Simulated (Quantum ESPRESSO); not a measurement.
What each level gives and costs: CsCl (P1, 2 atoms in the cell)

```
CELL_PARAMETERS angstrom
      4.14370     0.00000     0.00000
      0.00000     4.14370     0.00000
      0.00000     0.00000     4.14370
ATOMIC_POSITIONS crystal
  Cs 0.00501 0.00474 0.00136
  Cl 0.49831 0.50063 0.50733
```

Program: Quantum ESPRESSO, PseudoDojo standard norm-conserving (PBE) pseudopotentials; each row names its functional.

Base settings: ecutwfc = 60 Ry; occupations = smearing; smearing = gaussian; degauss = 0.000734986 Ry; input_dft = hse; nqx1 = 3; nqx2 = 3; nqx3 = 3; potentials = {Cs: Cs.upf, Cl: Cl.upf}; K_POINTS = automatic 3 3 3 0 0 0.

Differences are taken from HSE06, a reference of convenience: it is no measurement, and no ranking of the functionals follows. Where a row names another cutoff or potentials, its difference holds that change too.

Core times come from one kind of shared machine and are given to one figure; runs under 30 s give none.

The starting cell comes from a database of computed structures (which also holds hypothetical and non-ambient phases and stackings), without a prior relaxation at this level. Its atoms were displaced at random from the sites of space group no. 221.

| level | gap on the mesh less reference (eV) | core time / reference (rough) |
|---|---|---|
| PBE (ecutwfc: 60 Ry → 50 Ry; nqx1: 3 → default; nqx2: 3 → default; nqx3: 3 → default; pseudopotentials: {Cs: Cs.upf, Cl: Cl.upf} → {Cs: Cs.pbe-spn-rrkjus_psl.1.0.0.UPF, Cl: Cl.pbe-nl-rrkjus_psl.1.0.0.UPF}; ecutrho: default → 350 Ry) | -1.362 | 0.08 |
| PBE0 | 0.726 | 1 |
| HSE06 | 0.000 | 1 |
